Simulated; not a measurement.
Base system: Li in the bcc (W type) structure (space group Im-3m, No. 229; a = 3.435 Å; relaxed with 0.1 eV smearing). Axes: x, y, z lie along the cube axes.

Computed with PBE, spin-orbit coupling left out.

For the base:

| Property | Value |
|---|---|
| Shortest interatomic distance | 2.975 Å |

Now apply this change: uniaxial strain ε_zz = +0.50 %, all other strain components held at zero; the atoms relax in the strained cell.

Task: Estimate the effect on the shortest interatomic distance.

Result: The shortest interatomic distance rises by 0.005 Å, from 2.975 Å to 2.980 Å.

Task: Estimate the effect on the stress.

Result: The stress (xx, yy, zz, yz, xz, xy; compression positive) is (-0.1, -0.1, -0.1, 0.0, 0.0, 0.0) GPa.

Task: Estimate the effect on the energy relative to the base.

Result: The energy stays essentially unchanged.

Whether these cells are dynamically stable was not tested.
